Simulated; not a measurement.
Take ZrSe2 in the CdI2 type structure (space group P-3m1, No. 164; layered, stacked along the Cartesian z axis; relaxed with 0.1 eV smearing) as the base.

```
ZrSe2
1.0
    3.65982     0.00000     0.00000
   -1.82991     3.16950     0.00000
    0.00000     0.00000     5.84124
Zr Se
1 2
Cartesian
  0.00000   0.00000   0.00000
  0.00000   2.11300   1.60838
  1.82991   1.05650   4.23287
```

Cartesian axes are those of the cell as printed.

The values are results of PBEsol-D3(BJ), PAW, 420 eV (no spin-orbit coupling), not measurements.

Modification: a pure shear with ε_xz = ε_zx = 0.0143, atoms relaxed at fixed cell.

Problem. Predict the stress tensor and what it implies for the stiffness.

Solution. Stress of the strained cell less that of the base (GPa, compression positive):
```
    0.1     0.2    -0.7
    0.2     0.0     0.0
   -0.7     0.0     0.1
```

Then −Δσ/γ with γ = 2ε = 0.0286 gives secant stiffness values (nonlinear terms included at this strain): C55 ≈ 23 GPa.

Whether these cells are dynamically stable was not tested. The final runs are not spin-polarised.
